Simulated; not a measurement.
# Response to strain in CaS

The parent structure is CaS in the rock salt structure (space group Fm-3m, No. 225; a = 5.7120 Å). Axes: x, y, z lie along the cube axes.

Strains are applied to the cell and any free atomic positions relax; under biaxial strain the out-of-plane vector relaxes too.

Computed with PBE (PAW; 420 eV plane waves; scalar-relativistic without spin-orbit coupling).

Candidates:
(a) biaxial strain +2.50 %, plane normal [111], relaxed out of plane
(b) biaxial strain −0.42 %, plane normal [111], relaxed out of plane
(c) biaxial strain −1.25 %, plane normal [111], relaxed out of plane
(d) biaxial strain +1.25 %, plane normal [111], relaxed out of plane
(e) biaxial strain −0.83 %, plane normal [111], relaxed out of plane

Order them by out-of-plane strain, lowest first.

(a) biaxial strain +2.50 %, plane normal [111], relaxed out of plane (-1.72 %), (d) biaxial strain +1.25 %, plane normal [111], relaxed out of plane (-0.86 %), (b) biaxial strain −0.42 %, plane normal [111], relaxed out of plane (+0.28 %), (e) biaxial strain −0.83 %, plane normal [111], relaxed out of plane (+0.56 %), (c) biaxial strain −1.25 %, plane normal [111], relaxed out of plane (+0.84 %)

No phonon test of stability was made.
